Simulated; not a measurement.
# What pressure 3 GPa does to GaN

The reference is GaN in the rock salt structure (space group Fm-3m, No. 225; a = 4.2195 Å; a model cell).

The change: a hydrostatic pressure of 3 GPa.

All numbers come from PBEsol, PAW, 420 eV (without spin-orbit coupling). k-mesh 13×13×13 (Γ-centred); smearing 0.05 eV (Fermi–Dirac).

The volume per atom drops by 0.12 Å³ to 9.27 Å³ and the density grows by 0.093 g/cm³, from 7.40 g/cm³ to 7.50 g/cm³. The enthalpy H = E + PV relative to the base's energy amounts to +0.17 eV/atom and the band gap increases by 0.08 eV to 0.62 eV. The gap character remains indirect, K–Γ (52 % along) → X and the electron mass remains 0.47 mₑ along k, 0.18 mₑ across (at X).

Final structure:

```xyz
2
Lattice="0.0000 2.1009 2.1009 2.1009 0.0000 2.1009 2.1009 2.1009 0.0000" Properties=species:S:1:pos:R:3 pbc="T T T"
Ga     2.1009     2.1009     2.1009
N      0.0000     0.0000     0.0000
```

Load acts through the strain it causes; cell and atoms are relaxed under it. Masses are band curvatures over ±0.01 Å⁻¹ around the edge. Along k means along the line from Γ to the band edge. No phonon test of stability was made. The base started in Pnma and relaxed to Fm-3m at this level. This is not the structure that GaN has at room temperature and ambient pressure.
